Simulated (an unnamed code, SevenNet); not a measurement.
Be5Au (F-43m, No. 216): properties by level of theory

| level (code) | lattice constant a (Å) | formation enthalpy (eV/atom) |
|---|---|---|
| SevenNet-0 (SevenNet) | 6.124 | -0.088 |
| SevenNet-l3i5 (SevenNet) | 6.120 | -0.111 |
| PBE (unnamed code) | 6.113 | -0.089 |
| PBE0 (unnamed code) | 6.090 | -0.093 |

The unnamed code's density-functional and Hartree–Fock values are scalar-relativistic unless marked +SOC, with PAW data made under PBE.

The computed numbers hold no vibrational or temperature effects.

The unnamed code is a first-principles code.
